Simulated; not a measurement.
```yaml
crystal:
  lattice:
    - [4.38166, 0.00000, 0.00000]
    - [0.00000, 4.38166, 0.00000]
    - [0.00000, 0.00000, 40.26695]
  atoms:
    - { symbol: Cd, position: [0.00000, 0.00000, 0.00557] }
    - { symbol: Se, position: [0.50000, 0.00000, 0.04415] }
    - { symbol: Cd, position: [0.50000, 0.50000, 0.08277] }
    - { symbol: Se, position: [0.00000, 0.50000, 0.12115] }
    - { symbol: Cd, position: [0.00000, 0.00000, 0.15968] }
    - { symbol: Se, position: [0.50000, 0.00000, 0.19814] }
    - { symbol: Cd, position: [0.50000, 0.50000, 0.23664] }
    - { symbol: Se, position: [0.00000, 0.50000, 0.27514] }
    - { symbol: Cd, position: [0.00000, 0.00000, 0.31360] }
    - { symbol: Se, position: [0.50000, 0.00000, 0.35213] }
    - { symbol: Cd, position: [0.50000, 0.50000, 0.39051] }
    - { symbol: Se, position: [0.00000, 0.50000, 0.42913] }
    - { symbol: Cd, position: [0.00000, 0.00000, 0.46770] }
    - { symbol: Te, position: [0.50000, 0.00000, 0.51214] }
    - { symbol: Hg, position: [0.50000, 0.50000, 0.55688] }
    - { symbol: Te, position: [0.00000, 0.50000, 0.60184] }
    - { symbol: Hg, position: [0.00000, 0.00000, 0.64669] }
    - { symbol: Te, position: [0.50000, 0.00000, 0.69169] }
    - { symbol: Hg, position: [0.50000, 0.50000, 0.73664] }
    - { symbol: Te, position: [0.00000, 0.50000, 0.78159] }
    - { symbol: Hg, position: [0.00000, 0.00000, 0.82658] }
    - { symbol: Te, position: [0.50000, 0.00000, 0.87144] }
    - { symbol: Hg, position: [0.50000, 0.50000, 0.91640] }
    - { symbol: Te, position: [0.00000, 0.50000, 0.96114] }
```

Method: PBE (plane waves to 420 eV, PAW). Scalar-relativistic, without spin–orbit coupling; with elements this heavy it can move edges by tenths of an eV. Its k-point mesh 7×7×1, Fermi–Dirac width 0.01 eV.

### Question
This cell holds two materials in layers. Name them, and give its gap.

### Answer
A (001) superlattice of 6 double layers of CdSe and 6 of HgTe (both in the zinc blende type), in-plane lattice that of CdSe; the first cation plane of HgTe is replaced by that of CdSe, so both interfaces are alike; the cell holds Cd7Se6Te6Hg5 (CdSe held in this type, which need not be the stable form).
```
Property                                                                                                                    Value
-----------------------------------------------------------------------  --------------------------------------------------------
strain of bulk HgTe held on this lattice, in plane and along the normal                                     -6.83 %, then +8.84 %
PBE gap of the superlattice over the mesh and listed points off it       under 0.05 eV, a closing that PBE's small gaps can cause
```
